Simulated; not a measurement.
The slab is Si(111) 1x1 surface, 6 top atoms, 3 bilayers, bottom bilayer H-capped and fixed, every top atom capped by H; cell 11.5 x 6.6 Å; two neighbouring H replaced by OH; about 9 Å thick over its heavy atoms, 18 atoms held. These are PBE-D3(BJ) (plane waves to 420 eV, PAW) values and carry that method's errors. k mesh 1 x 2 x 1. Some slab states, those with an expected open shell, are spin-polarised and the others are not. No spin-orbit coupling. A thicker slab, a larger cell or a denser mesh can move such energies by a tenth of an eV or more. Energies are static: no zero-point or thermal part. Relaxed states are local minima reached from one prepared geometry each.

End state of this step: HfCl4, bound to one O-H group, takes the H of a neighbouring group, which it binds too. Atoms near the product:

| atom | x (Å) | y (Å) | z (Å) |
|---|---|---|---|
| H(14) | 0.027 | 6.735 | 11.042 |
| H(44) | -3.859 | 6.699 | 11.051 |
| H(45) | -1.941 | 3.284 | 11.062 |
| H(49) | -0.341 | 5.135 | 13.377 |
| Hf(a0) | 3.539 | 3.695 | 12.654 |
| Cl(a1) | 3.689 | 1.612 | 13.643 |
| Cl(a2) | -1.594 | 5.419 | 13.145 |
| Cl(a3) | 5.351 | 5.103 | 13.429 |
| Cl(a4) | 1.907 | 4.829 | 13.934 |

Problem. What energy does it take to move HCl into the gas, one a cell, with the surface relaxed behind it, and what are its closest contacts before it leaves?

Solution. 0.31 eV. Its closest contact to the surface is H(49) to Cl(a4) at 2.34 Å; this is a hydrogen bond to a chlorine still on the hafnium. No covalent bond holds the HCl.
